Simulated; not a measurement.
**Pd, response to strain**

Consider Pd in the fcc (Cu type) structure (space group Fm-3m, No. 225).

```yaml
crystal:
  lattice:
    - [0.00000, 1.97138, 1.97138]
    - [1.97138, 0.00000, 1.97138]
    - [1.97138, 1.97138, 0.00000]
  atoms:
    - { symbol: Pd, position: [0.00000, 0.00000, 0.00000] }
```

Cartesian axes are those of the cell as printed.

Strains are applied to the cell and any free atomic positions relax; under biaxial strain the out-of-plane vector relaxes too.

Computed with PBE/PAW, without spin-orbit coupling.

Candidates:
(a) strain tensor (xx, yy, zz, yz, xz, xy) = (−0.15, −1.08, −0.98, −0.58, +0.01, +0.24) %
(b) uniaxial strain ε_yy = +2.94 %
(c) biaxial strain +4.55 %, plane normal [001], relaxed out of plane
(d) strain tensor (xx, yy, zz, yz, xz, xy) = (+1.15, +0.94, −1.79, +2.03, −1.06, +0.58) %
(e) uniaxial strain ε_xx = −3.45 %

Notes on the quantities. energy relative to the base: free energy F.

**Question.** Order them by energy relative to the base, highest first.

**Answer.** (c) biaxial strain +4.55 %, plane normal [001], relaxed out of plane (+14 meV/atom), (e) uniaxial strain ε_xx = −3.45 % (+12 meV/atom), (d) strain tensor (xx, yy, zz, yz, xz, xy) = (+1.15, +0.94, −1.79, +2.03, −1.06, +0.58) % (+8.7 meV/atom), (b) uniaxial strain ε_yy = +2.94 % (+7.8 meV/atom), (a) strain tensor (xx, yy, zz, yz, xz, xy) = (−0.15, −1.08, −0.98, −0.58, +0.01, +0.24) % (+4.8 meV/atom)

Without a gap, meshes like the base's 20×20×20 leave anisotropic stresses uncertain by several tenths of a GPa, and small strain energies with them. Whether these cells are dynamically stable was not tested. The final runs are not spin-polarised. Pd lies near a magnetic instability that expansion can trigger; it was not tested.
